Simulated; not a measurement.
A structure of (BaZrO3)8/(SrHfO3)1 cubic perovskite (001) superlattice on SrHfO3 (SrHfO3 held in this type, which need not be the stable form; untilted, as the cell's symmetry holds it, where a distortion can lie lower) off equilibrium:

```yaml
crystal:
  lattice:
    - [4.15038, 0.00000, 0.00000]
    - [0.00000, 4.15038, 0.00000]
    - [0.00000, 0.00000, 38.85315]
  atoms:
    - { symbol: Ba, position: [0.00000, 0.00000, 0.00000] }
    - { symbol: O, position: [0.50000, 0.50000, 0.00000] }
    - { symbol: Zr, position: [0.50000, 0.50000, 0.05582] }
    - { symbol: O, position: [0.50000, 0.00000, 0.05582] }
    - { symbol: O, position: [0.00000, 0.50000, 0.05582] }
    - { symbol: Ba, position: [0.00000, 0.00000, 0.11165] }
    - { symbol: O, position: [0.50000, 0.50000, 0.11165] }
    - { symbol: Zr, position: [0.50000, 0.50000, 0.16747] }
    - { symbol: O, position: [0.50000, 0.00000, 0.16747] }
    - { symbol: O, position: [0.00000, 0.50000, 0.16747] }
    - { symbol: Ba, position: [0.00000, 0.00000, 0.22329] }
    - { symbol: O, position: [0.50000, 0.50000, 0.22329] }
    - { symbol: Zr, position: [0.50000, 0.50000, 0.27912] }
    - { symbol: O, position: [0.50000, 0.00000, 0.27912] }
    - { symbol: O, position: [0.00000, 0.50000, 0.27912] }
    - { symbol: Ba, position: [0.00000, 0.00000, 0.33494] }
    - { symbol: O, position: [0.50000, 0.50000, 0.33494] }
    - { symbol: Zr, position: [0.50000, 0.50000, 0.39077] }
    - { symbol: O, position: [0.50000, 0.00000, 0.39077] }
    - { symbol: O, position: [0.00000, 0.50000, 0.39077] }
    - { symbol: Ba, position: [0.00000, 0.00000, 0.44659] }
    - { symbol: O, position: [0.50000, 0.50000, 0.44659] }
    - { symbol: Zr, position: [0.50000, 0.50000, 0.50241] }
    - { symbol: O, position: [0.50000, 0.00000, 0.50241] }
    - { symbol: O, position: [0.00000, 0.50000, 0.50241] }
    - { symbol: Ba, position: [0.00000, 0.00000, 0.55824] }
    - { symbol: O, position: [0.50000, 0.50000, 0.55824] }
    - { symbol: Zr, position: [0.50000, 0.50000, 0.61406] }
    - { symbol: O, position: [0.50000, 0.00000, 0.61406] }
    - { symbol: O, position: [0.00000, 0.50000, 0.61406] }
    - { symbol: Ba, position: [0.00000, 0.00000, 0.66988] }
    - { symbol: O, position: [0.50000, 0.50000, 0.66988] }
    - { symbol: Zr, position: [0.50000, 0.50000, 0.72571] }
    - { symbol: O, position: [0.50000, 0.00000, 0.72571] }
    - { symbol: O, position: [0.00000, 0.50000, 0.72571] }
    - { symbol: Ba, position: [0.00000, 0.00000, 0.78153] }
    - { symbol: O, position: [0.50000, 0.50000, 0.78153] }
    - { symbol: Zr, position: [0.50000, 0.50000, 0.83735] }
    - { symbol: O, position: [0.50000, 0.00000, 0.83735] }
    - { symbol: O, position: [0.00000, 0.50000, 0.83735] }
    - { symbol: Sr, position: [0.00000, 0.00000, 0.89197] }
    - { symbol: O, position: [0.50000, 0.50000, 0.89197] }
    - { symbol: Hf, position: [0.50000, 0.50000, 0.94538] }
    - { symbol: O, position: [0.50000, 0.00000, 0.94538] }
    - { symbol: O, position: [0.00000, 0.50000, 0.94538] }
```

All values below come from PBE (plane waves to 420 eV, PAW). Scalar-relativistic, without spin–orbit coupling. Its k-point mesh 6×6×1, Fermi–Dirac width 0.01 eV.

Q: What forces act on the atoms (eV/Å, in the order given), and what is the pressure?

A: 
```csv
atom,Fx,Fy,Fz
Ba1,0.000,0.000,0.100
O2,0.000,0.000,0.313
Zr3,0.000,0.000,0.027
O4,0.000,0.000,0.003
O5,0.000,0.000,0.003
Ba6,0.000,0.000,-0.002
O7,0.000,0.000,-0.003
Zr8,0.000,0.000,-0.002
O9,0.000,0.000,0.001
O10,0.000,0.000,0.001
Ba11,0.000,0.000,-0.001
O12,0.000,0.000,0.002
Zr13,0.000,0.000,-0.002
O14,0.000,0.000,0.001
O15,0.000,0.000,0.001
Ba16,0.000,0.000,-0.001
O17,0.000,0.000,0.002
Zr18,0.000,0.000,-0.002
O19,0.000,0.000,0.001
O20,0.000,0.000,0.001
Ba21,0.000,0.000,-0.001
O22,0.000,0.000,0.002
Zr23,0.000,0.000,-0.002
O24,0.000,0.000,0.001
O25,0.000,0.000,0.001
Ba26,0.000,0.000,-0.001
O27,0.000,0.000,0.002
Zr28,0.000,0.000,-0.002
O29,0.000,0.000,0.001
O30,0.000,0.000,0.001
Ba31,0.000,0.000,-0.002
O32,0.000,0.000,-0.001
Zr33,0.000,0.000,0.004
O34,0.000,0.000,0.003
O35,0.000,0.000,0.003
Ba36,0.000,0.000,-0.015
O37,0.000,0.000,-0.057
Zr38,0.000,0.000,-0.176
O39,0.000,0.000,0.161
O40,0.000,0.000,0.161
Sr41,0.000,0.000,-0.023
O42,0.000,0.000,-0.355
Hf43,0.000,0.000,0.223
O44,0.000,0.000,-0.183
O45,0.000,0.000,-0.183
```

Pressure: 1.91 GPa.
